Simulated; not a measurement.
Band offset of SrTe/NaI (110) on NaI by the potential line-up, from a (110) superlattice of 7 layers of SrTe and 7 of NaI (both in the rock salt type), in-plane lattice that of NaI; the cell holds Sr7Te7Na7I7. Offsets are the edge of NaI less that of SrTe.

Levels used, each named beside its values: PBE (plane waves to 420 eV, PAW); HSE06 (plane waves to 420 eV, PAW). Geometries and values that name no level are of the first. No spin–orbit coupling; with elements this heavy it can move edges by tenths of an eV. Its k-point mesh 5×4×1, Fermi–Dirac width 0.01 eV. HSE06 ran on meshes of its own (4×3×4); its edges and gaps are taken over the mesh and over extra points off it, mostly where PBE has its edges.

```tsv
quantity (eV)	SrTe	NaI
valence edge over the bulk's mean potential (HSE06)	1.901	-2.042
conduction edge over the same (HSE06)	4.177	2.557
```

In the superlattice the mean electrostatic potential energy in NaI lies +2.180 eV against that in SrTe (PBE).

Work out the offsets and the type of alignment.

Valence: -2.042 − (1.901) + (+2.180) = -1.76 eV. Conduction: 2.557 − (4.177) + (+2.180) = +0.56 eV. The junction is type I (straddling).
